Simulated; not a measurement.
Start from Pd in the fcc (Cu type) structure (space group Fm-3m, No. 225; a = 3.841 Å; relaxed with 0.1 eV smearing). Axes: x, y, z lie along the cube axes.

All numbers come from LDA (plane waves to 420 eV, PAW, scalar-relativistic without spin-orbit coupling).

Strains are applied to the cell and any free atomic positions relax.

One change was made to it. Results:

The energy goes up by 3.4 meV/atom.

**Question.** Which change produced these results?
A. tensor shear ε_xy = +0.86 %
B. tensor shear ε_xy = +0.29 %
C. tensor shear ε_xy = +1.43 %
D. tensor shear ε_xy = +1.71 %
E. tensor shear ε_xy = +1.14 %

**Answer.** C, tensor shear ε_xy = +1.43 %. It shortens the shortest interatomic distance from 2.716 Å to 2.677 Å. For comparison, the energy relative to the base in the other runs: tensor shear ε_xy = +0.86 % gives +1.2 meV/atom; tensor shear ε_xy = +0.29 % gives +0.1 meV/atom; tensor shear ε_xy = +1.14 % gives +2.1 meV/atom; tensor shear ε_xy = +1.71 % gives +4.8 meV/atom.

Whether these cells are dynamically stable was not tested. All final runs are without spin polarisation.

The program is a first-principles code.
